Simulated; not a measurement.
C on the B site (broken-bond start) in zinc-blende BN: one set of geometries, relaxed with PBE, evaluated (PAW, plane waves to 420 eV, 500 eV under r2SCAN) with PBE, r2SCAN.

Cell and caveats: 64-site cell; 2×2×2 shifted k-points; start: the B site; started 0.95 Å off site, one bond broken; charged states image-corrected; energies good to tenths of an eV.

| quantity | PBE | r2SCAN |
|---|---|---|
| host gap (eV) | 4.46 | [?] |
| ε(+1/0) above the VBM (eV), not thermodynamic with PBE | 4.33 | [?] |
| ε(0/−1) above the VBM (eV), not thermodynamic with PBE | 4.22 | [?] |
| neutral formation energy against alpha boron, graphite (eV) | 6.61 | [?] |
| largest moment on one atom at charge 0 (μB) | 0.28 | [?] |

Problem. Given the lower rungs, what does r2SCAN give?

Solution. 
- host gap (eV), r2SCAN: 4.99
- ε(+1/0) above the VBM (eV), not thermodynamic with PBE, r2SCAN: 4.49
- ε(0/−1) above the VBM (eV), not thermodynamic with PBE, r2SCAN: 4.65
- neutral formation energy against alpha boron, graphite (eV), r2SCAN: 6.85
- largest moment on one atom at charge 0 (μB), r2SCAN: 0.33

The program is a code for electronic structure.
